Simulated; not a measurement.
Adsorption energy and surface dipole of H on the 1x1 (0001) surface of PdCoO2 (cut with top plane Pd), one in a 1x1 cell, started at the site 'top Pd', worked from the runs' numbers; total energies count from the potentials' own zero.

Host crystal: PdCoO2, a metal or without a clear band gap (PBE).

The numbers are results of PBE (plane waves to 420 eV, PAW), not measurements.

Model: 10-atom slab, 12.1 Å thick at the start under the adsorbate, 12x12x1 mesh, Fermi-Dirac 0.1 eV, dipole correction, 4 atoms held, the rest relaxed; held to the start's symmetry, so lower structures may exist; no spin (magnetic order not tried), no spin-orbit, no U, no dispersion correction. At the end it is bonded to Pd. In PBE it is, or lies within 0.03 eV of, the lowest of the starts that converged.

```
quantity                                                            value
----------------------------------------------------------  -------------
slab with the adsorbate                                     -33451.743 eV
clean slab, same cell and mesh                              -33435.390 eV
reference, ½ H2(g)                                             -15.872 eV
area of the cell                                                  7.10 Å²
change of the step from the bottom to the top vacuum level       1.313 eV
```

Problem. What is the adsorption energy against this reference?

Solution. E(slab + adsorbate) − E(slab) − E(reference) = -0.48 eV, so in this state the adsorbate is more stable than in the reference, at a coverage of 14.09 a nm².

Problem. What dipole does adsorption add to the slab along the outward normal (Helmholtz relation, ε₀ = 0.005526 e/(V·Å))?

Solution. p = −ε₀·A·ΔV = -0.051 e·Å = -0.25 D; its negative end points to the vacuum, which raises the vacuum level.
